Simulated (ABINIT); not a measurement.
## ABINIT run on BaGaSnH (P3m1, 4 atoms in the cell): self-consistent single point

Level of theory: PBEsol, norm-conserving pseudopotentials (PseudoDojo nc-sr-04 PBEsol standard) (plane waves; ABINIT).

This input was run:

```
# BaGaSnH, PseudoDojo nc-sr-04 PBEsol standard
pp_dirpath "./"
pseudos "Ba.upf, Ga.upf, Sn.upf, H.upf"
acell 8.7103907230 8.7103907230 10.2008927988
rprim
         1.0000000000   -0.0000000135    0.0000000000
        -0.4999999883    0.8660254105    0.0000000000
         0.0000000000    0.0000000000    1.0000000000
natom 4
ntypat 4
znucl 56 31 50 1
typat 1 2 3 4
xred
         0.3333333333    0.6666666667    0.9998500000
         0.0000000000    0.0000000000    0.4132900000
         0.6666666667    0.3333333333    0.5407500000
         0.0000000000    0.0000000000    0.0898100000
ecut 40
ixc -116133
occopt 7
tsmear 0.00367493
nband 25
kptopt 1
ngkpt 7 7 5
nshiftk 1
shiftk 0 0 0
nstep 100
toldfe 1.0e-09
prtwf 0
prtden 0
enunit 1
```

Log, with long lists cut:

```
 Symmetries : space group P3 m 1 (#156); Bravais hP (primitive hexag.)

 -outvars: echo values of preprocessed input variables --------
            acell      8.7103907230E+00  8.7103907230E+00  1.0200892799E+01 Bohr
             ecut      4.00000000E+01 Hartree
           enunit           1
              ixc     -116133
         kptrlatt        7    0    0      0    7    0      0    0    5
          kptrlen      5.10044640E+01
            natom           4
            nband          25
            ngfft          50      50      60
             nkpt          32
            nstep         100
             nsym           6
           ntypat           4
           occopt           7
            rprim      1.0000000000E+00 -1.3500000000E-08  0.0000000000E+00
                      -4.9999998830E-01  8.6602541050E-01  0.0000000000E+00
                       0.0000000000E+00  0.0000000000E+00  1.0000000000E+00
          spgroup         156
           toldfe      1.00000000E-09 Hartree
           tsmear      3.67493000E-03 Hartree
            typat      1  2  3  4
             xred      3.3333333330E-01  6.6666666670E-01  9.9985000000E-01
                      -3.3333336091E-11  3.3333336091E-11  4.1329000000E-01
                       6.6666666663E-01  3.3333333337E-01  5.4075000000E-01
                      -3.3333336091E-11  3.3333336091E-11  8.9810000000E-02
            znucl       56.00000   31.00000   50.00000    1.00000

== DATASET  1 ==================================================================

 Real(R)+Recip(G) space primitive vectors, cartesian coordinates (Bohr,Bohr^-1):
 R(1)=  8.7103907 -0.0000001  0.0000000  G(1)=  0.1148054  0.0662829  0.0000000
 R(2)= -4.3551953  7.5434197  0.0000000  G(2)=  0.0000000  0.1325659  0.0000000
 R(3)=  0.0000000  0.0000000 10.2008928  G(3)=  0.0000000  0.0000000  0.0980306
 Unit cell volume ucvol=  6.7026121E+02 bohr^3
 Angles (23,13,12)=  9.00000000E+01  9.00000000E+01  1.20000000E+02 degrees

 getcut: wavevector=  0.0000  0.0000  0.0000  ngfft=  50  50  60
         ecut(hartree)=     40.000   => boxcut(ratio)=   2.01675

12 -116133 3 -1 1938                          pspcod,pspxc,lmax,lloc,mmax
     nproj     2     2     2     2

12 -116133 2 -1 1902                          pspcod,pspxc,lmax,lloc,mmax
     nproj     2     2     2     0

12 -116133 3 -1 1630                          pspcod,pspxc,lmax,lloc,mmax
     nproj     2     2     2     2

12 -116133 1 -1 1180                          pspcod,pspxc,lmax,lloc,mmax
     nproj     2     1     0     0

   3.89173184E+03                                ecore*ucvol(ha*bohr**3)

_setup2: Arith. and geom. avg. npw (full set) are    8099.122    8099.115

--- !BeginCycle
solver: {iscf: 7, nstep: 100, nline: 4, wfoptalg: 0, }
tolerances: {toldfe: 1.00E-09, }
...

     iter   Etot(hartree)      deltaE(h)  residm     vres2
 ETOT  1  -178.34079727910    -1.783E+02 5.795E-01 1.199E+04
 ETOT  2  -181.45500555463    -3.114E+00 4.876E-01 1.821E+04
 ETOT  3  -183.27322389724    -1.818E+00 5.801E-02 3.271E+03
 ETOT  4  -183.51194906381    -2.387E-01 7.199E-02 1.391E+03
 ETOT  5  -183.62476067549    -1.128E-01 1.720E-02 3.965E+02
 ETOT  6  -183.65086158377    -2.610E-02 1.092E-02 1.585E+02
   [... 7 lines left out ...]
 ETOT 14  -183.66751315204    -1.799E-08 6.404E-04 2.080E-05
 ETOT 15  -183.66751315896    -6.922E-09 2.020E-04 6.396E-07
 ETOT 16  -183.66751316079    -1.825E-09 3.256E-04 8.995E-07
 ETOT 17  -183.66751316144    -6.517E-10 1.021E-04 1.532E-07
 ETOT 18  -183.66751316166    -2.209E-10 1.576E-04 2.797E-08

 At SCF step   18, etot is converged :
  for the second time, diff in etot=  2.209E-10 < toldfe=  1.000E-09

 Cartesian components of stress tensor (hartree/bohr^3)
  sigma(1 1)=  8.75959173E-05  sigma(3 2)=  0.00000000E+00
  sigma(2 2)=  8.75959180E-05  sigma(3 1)=  0.00000000E+00
  sigma(3 3)=  7.79337856E-05  sigma(2 1)= -8.74707840E-14

 ----iterations are completed or convergence reached----

 reduced coordinates (array xred) for    4 atoms
       0.333333333300      0.666666666700      0.999850000000
      -0.000000000033      0.000000000033      0.413290000000
       0.666666666633      0.333333333367      0.540750000000
      -0.000000000033      0.000000000033      0.089810000000
 cartesian forces (eV/Angstrom) at end:
    1     -0.00000000000000     0.00000000000000     0.01985421057303
    2     -0.00000000000000     0.00000000000000    -0.01125270870532
    3      0.00000000000000    -0.00000000000000    -0.01837628185440
    4     -0.00000000000000     0.00000000000000     0.00977477998669
 frms,max,avg= 8.9164978E-03 1.9854211E-02   0.000E+00  0.000E+00 -6.980E-06 e/A
 length scales=  8.710390723000  8.710390723000 10.200892798800 bohr
              =  4.609340248525  4.609340248525  5.398079976395 angstroms
 Fermi (or HOMO) energy (eV) =   4.39967   Average Vxc (eV)=  -9.60711
 Eigenvalues (   eV  ) for nkpt=  32  k points:
 kpt#   1, nband= 25, wtk=  0.00408, kpt=  0.0000  0.0000  0.0000 (reduced coord)
 -23.59580  -16.50478  -16.50478  -16.43029  -16.43029  -16.41549  -10.51910  -10.47143
 -10.47143  -10.43806  -10.43806   -8.90157   -8.64674   -8.64674   -4.88816   -0.26305
   2.96245    3.76602    3.76602    4.77473    7.28089    7.28089    7.55992    7.86571
   7.86753
 prteigrs : prtvol=0 or 1, do not print more k-points.

--- !EnergyTerms
comment             : Components of total free energy in Hartree
kinetic             :  1.16434896954658E+02
hartree             :  5.33304560422794E+01
xc                  : -4.94311850456554E+01
Ewald energy        : -1.04910600984665E+02
psp_core            :  5.80629128418115E+00
local_psp           : -1.31757928376934E+02
non_local_psp       : -7.31394411415177E+01
internal            : -1.83667511267654E+02
'-kT*entropy'       : -1.89400553032711E-06
total_energy        : -1.83667513161660E+02
total_energy_eV     : -4.99784720325352E+03
band_energy         : -1.33977095070383E+01
...

-Cartesian components of stress tensor (GPa)         [Pressure= -2.4824E+00 GPa]
- sigma(1 1)=  2.57716043E+00  sigma(3 2)=  0.00000000E+00
- sigma(2 2)=  2.57716045E+00  sigma(3 1)=  0.00000000E+00
- sigma(3 3)=  2.29289075E+00  sigma(2 1)= -2.57347888E-09

 Calculation completed.
```

The run converged in 18 iterations.

The starting cell comes from a database of computed structures (which also holds hypothetical and non-ambient phases and stackings), without a prior relaxation at this level.

Cost on one core of a shared machine: roughly 8 min.
